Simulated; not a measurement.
A periodic model of amorphous Ga$_{24}$O$_{41}$P$_{2}$:

```
Ga24O41P2
1.0
    9.24516     0.08772    -0.05757
    0.08772     9.80975    -0.08968
   -0.05757    -0.08968     9.34129
Ga O P
24 41 2
Direct
  0.23885   0.41153   0.84849
  0.09466   0.40453   0.16444
  0.10929   0.12654   0.29852
  0.87576   0.91571   0.22827
  0.57429   0.81831   0.24470
  0.15473   0.06567   0.75519
  0.28510   0.62140   0.34967
  0.64995   0.42101   0.54943
  0.09946   0.41456   0.49907
  0.57560   0.77718   0.88574
  0.42947   0.53638   0.10290
  0.76754   0.02209   0.78004
  0.64813   0.09313   0.42179
  0.83948   0.61419   0.36112
  0.12083   0.72038   0.84077
  0.61622   0.06755   0.04464
  0.92902   0.22188   0.97180
  0.71189   0.71049   0.62920
  0.05256   0.84203   0.52034
  0.40178   0.86325   0.55803
  0.59625   0.43901   0.86121
  0.43803   0.17596   0.72163
  0.90042   0.21634   0.57836
  0.90448   0.48704   0.82187
  0.76789   0.05610   0.58153
  0.57127   0.08429   0.83676
  0.74826   0.28185   0.45568
  0.80748   0.06945   0.97854
  0.09217   0.87957   0.71230
  0.99099   0.49233   0.32832
  0.23995   0.78158   0.46051
  0.22778   0.98669   0.20124
  0.47034   0.19178   0.39636
  0.74693   0.83230   0.78957
  0.95690   0.14146   0.76248
  0.15002   0.06324   0.95845
  0.95089   0.65086   0.89504
  0.89761   0.72243   0.52375
  0.24076   0.81921   0.97898
  0.54338   0.90912   0.42334
  0.22576   0.54955   0.16319
  0.96419   0.40317   0.64464
  0.99731   0.97081   0.38070
  0.46873   0.16984   0.12282
  0.33296   0.02453   0.64245
  0.98969   0.23266   0.17117
  0.71455   0.03239   0.24145
  0.77380   0.75196   0.23844
  0.44730   0.67697   0.24793
  0.25133   0.24276   0.75457
  0.49441   0.40170   0.24403
  0.57136   0.60788   0.97253
  0.50604   0.75335   0.68645
  0.55454   0.88483   0.05299
  0.07672   0.21982   0.47402
  0.78239   0.36204   0.91867
  0.25610   0.27089   0.25039
  0.66474   0.58627   0.45548
  0.53419   0.33918   0.68520
  0.71558   0.53501   0.71915
  0.41468   0.39991   0.95287
  0.06705   0.37923   0.95835
  0.27443   0.48390   0.47577
  0.22994   0.57847   0.76960
  0.00482   0.88303   0.08400
  0.42636   0.26009   0.25261
  0.15926   0.93721   0.05810
```

Methods: PBE, scalar-relativistic without spin-orbit coupling; r2SCAN, scalar-relativistic without spin-orbit coupling; HSE06, scalar-relativistic without spin-orbit coupling. Neutral PBE cell, which sets geometry, pressure and energy: sampling: a 2×2×2 Γ-centred mesh; Fermi-Dirac width 0.02 eV; no spin polarisation. Exact exchange is cut at the faces of this 9 Å cell, which leaves hybrid gaps a finite-size error.

A CHGNet melt-quench gave the starting glass, which DFT then relaxed. O atoms were pushed apart under 1.9 Å during the dynamics, to hinder bonds among them. The hot cell started wider than the set density and was brought back towards it in steps. It is the lowest in DFT energy of 2 quenches. It is a model cell: composition and starting density were chosen by hand, and all elements were melted together. No dispersion term was used. Its density started from a set value of 4.69 and ended at 4.69 g/cm³. Cooling (nominally 220 K/ps over its main leg) ran many orders faster than in experiment, which tends to leave more defects and strain. A cell of this size samples the disorder only roughly. The volume was held where the preparation left it and the shape relaxed.

**Question.** Give the pressure, the energy against reference phases and the spacing of the highest filled and lowest empty levels.

**Answer.** 
| Item | Result |
|---|---|
| Pressure on a 2×2×2 Γ-centred mesh | -0.05 GPa |
| Largest force and stress component on that mesh (the relaxation ran on the zone centre alone) | 0.06 eV/Å and 0.1 GPa |
| Energy relative to beta Ga2O3 + P2O5 (Fdd2) (the separate oxides; GaPO4, which is more stable than its two oxides, is not among the references, so the glass lies further above the stable phases than this) | 0.099 eV/atom |
| Level gap on a 2×2×2 Γ-centred mesh (PBE) | 1.31 eV |
| Level gap at the zone centre (PBE) | 1.31 eV |
| Level gap at the zone centre (r2SCAN) | 1.80 eV |
| Level gap at the zone centre (HSE06) | 2.96 eV |
| Distance between the nearest levels spread over more than a fifth of the atoms or a third of the atoms of their main element (six at least) (PBE, zone centre) | 2.24 eV |

**Question.** At PBE and the zone centre, how localised are the states just below and above the Fermi level (participation number: the atoms over which a state spreads)?

**Answer.** The highest filled state is spread over 3.1 atoms' worth, largest on O37, with weights by element (charge in smoothed Voronoi cells) O 0.94, Ga 0.05, P 0.00. The lowest empty state is spread over 59.4 atoms' worth, largest on Ga14, with weights by element (charge in smoothed Voronoi cells) O 0.54, Ga 0.45, P 0.01.

At PBE the levels at the filled edge of the gap are localised (band-tail or defect states), and the nearest spread-out levels lie 2.2 eV apart at the zone centre.

Bonds are counted up to Ga-Ga 2.68 Å, Ga-O 2.30 Å, Ga-P 2.52 Å, O-O 1.58 Å, O-P 2.08 Å, P-P 2.50 Å. Two cations that share two anions don't count as bonded, nor two that share one unless they lie closer than Ga-Ga 2.61 Å, Ga-P 2.45 Å, P-P 2.29 Å.

Added carriers, by PBE, scalar-relativistic without spin-orbit coupling on the zone centre alone. Charged cells keep the cell fixed and stand in a uniform background, with no image correction, at a width of 0.01 eV; where the count is odd the moment is locked at 1 μB, unless the neutral cell bore moments. Each starts from the undistorted neutral geometry alone. PBE's self-interaction favours spread-out carriers, so it can miss traps that a hybrid finds.

**Question.** What happens at PBE when the cell takes an extra electron and the atoms relax?

**Answer.** Relaxation lowers the charged cell by 0.02 eV. The largest moves are O36 0.07 Å, P67 0.04 Å, O39 0.04 Å, O65 0.03 Å. The level that holds the added charge spreads over 59.3 atoms' worth, most on Ga14 (weight 0.03): a carrier spread over the cell. No bond crosses its cut-off with a change of over 0.15 Å (metal-metal contacts aside). Made neutral again at that geometry, the cell lies +0.02 eV from the neutral start.

**Question.** What happens at PBE when the cell takes a hole and the atoms relax?

**Answer.** Relaxation lowers the charged cell by 0.33 eV. The largest moves are O64 0.31 Å, Ga15 0.17 Å, O37 0.11 Å, O63 0.10 Å. The level that was emptied spreads over 3.8 atoms' worth, most on O37 (weight 0.38): a localised (trapped) carrier, which neighbours of that atom can share. No bond crosses its cut-off with a change of over 0.15 Å (metal-metal contacts aside). Made neutral again at that geometry, the cell lies +0.56 eV from the neutral start (a closed shell was imposed there, with levels 0.18 eV apart, so this is an upper bound).
